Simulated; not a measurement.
Cost and result by functional for the adsorption energy of F on the 1x1 (101) (indexed on the two-atom tetragonal cell) surface of TiAl (cut with top plane Al + Ti), one in a 2x1 cell, started at the site 'hollow Al-Ti-Ti over Al at depth 4.7 Å', in the program (plane waves, PAW). Single points on the PBE structure, on one kind of machine; costs are rough ratios of the slab run's core time (references not counted) to the cheapest single point. r2SCAN's cost holds its higher cutoff (500 against 420 eV). The yardstick is r2SCAN, the highest level run here, not a measurement.

Slab: 17 atoms, 7.1 Å thick at the start under the adsorbate (thin: gaps and levels are the slab's own); k 5x6x1, smearing 0.1 eV, dipole-corrected; 8 atoms held, the rest relaxed; held to the start's symmetry, so lower structures may exist; no spin, no spin-orbit, no U, no dispersion correction. At the end it is bonded to Al + 2 Ti. In PBE it is, or lies within 0.03 eV of, the lowest of the starts that converged. These notes are the PBE run's. Adsorption energies are against ½ F2(g). A negative adsorption energy means that the adsorbate is more stable on the surface than in its reference.

```json
[
 {"functional": "RPBE", "relative cost": "1", "adsorption energy (eV)": "-4.59", "less r2SCAN (eV)": "0.62"},
 {"functional": "r2SCAN", "relative cost": "2", "adsorption energy (eV)": "-5.21", "less r2SCAN (eV)": "0.00"},
 {"functional": "PBE (the relaxed run's value)", "relative cost": "–", "adsorption energy (eV)": "-4.82", "less r2SCAN (eV)": "0.40"}
]
```

Of the other levels, PBE lies closest to r2SCAN (0.40 eV) and RPBE furthest (0.62 eV). Differences are of unrounded values. Closeness to the yardstick is no proof of accuracy.

The program is an electronic-structure code.
